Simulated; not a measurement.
Start of a relaxation of (AlAs)7/(InP)1 zinc blende (001) superlattice on Ge:

```xyz
16
Lattice="4.0777 0.0000 0.0000 0.0000 4.0777 0.0000 0.0000 0.0000 22.9941" Properties=species:S:1:pos:R:3 pbc="T T T"
Al     0.0000     0.0000     0.0000
As     2.0388     0.0000     1.4249
Al     2.0388     2.0388     2.8499
As     0.0000     2.0388     4.2748
Al     0.0000     0.0000     5.6997
As     2.0388     0.0000     7.1247
Al     2.0388     2.0388     8.5496
As     0.0000     2.0388     9.9745
Al     0.0000     0.0000    11.3995
As     2.0388     0.0000    12.8244
Al     2.0388     2.0388    14.2493
As     0.0000     2.0388    15.6743
Al     0.0000     0.0000    17.0992
As     2.0388     0.0000    18.5241
In     2.0388     2.0388    19.9979
P      0.0000     2.0388    21.5204
```

The numbers are results of PBE (plane waves to 420 eV, PAW), not measurements. No spin–orbit coupling. Its k-point mesh 6×6×1, Fermi–Dirac width 0.01 eV.

Held fixed: cell quantities a, b, angles; free forces relaxed under 0.02 eV/Å.

Problem. What does it relax into, and how much energy is released?

Solution. The energy falls by 0.216 eV, and the end has space group Pmm2, which the start had and the run cannot lower.

```xyz
16
Lattice="4.0777 0.0000 0.0000 0.0000 4.0777 0.0000 0.0000 0.0000 22.9677" Properties=species:S:1:pos:R:3 pbc="T T T"
Al     0.0000     0.0000    -0.0078
As     2.0388     0.0000     1.4108
Al     2.0388     2.0388     2.8312
As     0.0000     2.0388     4.2537
Al     0.0000     0.0000     5.6753
As     2.0388     0.0000     7.0971
Al     2.0388     2.0388     8.5189
As     0.0000     2.0388     9.9407
Al     0.0000     0.0000    11.3627
As     2.0388     0.0000    12.7845
Al     2.0388     2.0388    14.2069
As     0.0000     2.0388    15.6299
Al     0.0000     0.0000    17.0546
As     2.0388     0.0000    18.4524
In     2.0388     2.0388    20.1125
P      0.0000     2.0388    21.6673
```
